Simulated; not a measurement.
## Step by step: surface energy of the Al(111) slab, the mean of its two faces

This concerns the surface energy of the Al(111) slab, the mean of its two faces. Reaction: 16 Al (fcc) → cell A.

A: a slab of Al (fcc, Fm-3m) cut along (111), 16 atoms, hexagonal cell of 2.86 Å (7.1 Å²), symmetry P-3m1, 35.0 Å thick under 16 Å of vacuum, in-plane vectors held at the crystal's; planes from bottom to top: Al × 16; all atoms within 0.5 Å of the crystal's sites, so no reconstruction; spin state with PBE: run without spin.

Method: PAW, neutral cells at 0 K with nuclei at rest, on structures from PBE. The program runs with its default PAW set. Other levels take these structures. The lattices are those relaxed with PBE, so at other levels the solids can be strained, which adds to the spread.

Total energies of the cells in eV, at zero smearing width. They compare only within one column; the weights balance every element.

```csv
cell,atoms,weight,PBE+D3(BJ),RPBE
A: Al(111) slab,16,+1,-8604.36247,-8646.40591
Al (fcc),1,−16,-537.83690,-540.43935
```

PBE+D3(BJ): (-8604.36247) − 16 × (-537.83690) = 1.0279 eV; dividing by 2 × 7.071 Å² and converting at 16.022 J/m² per eV/Å² gives 1.16 J/m².

RPBE: (-8646.40591) − 16 × (-540.43935) = 0.6237 eV; dividing by 2 × 7.071 Å² and converting at 16.022 J/m² per eV/Å² gives 0.71 J/m².
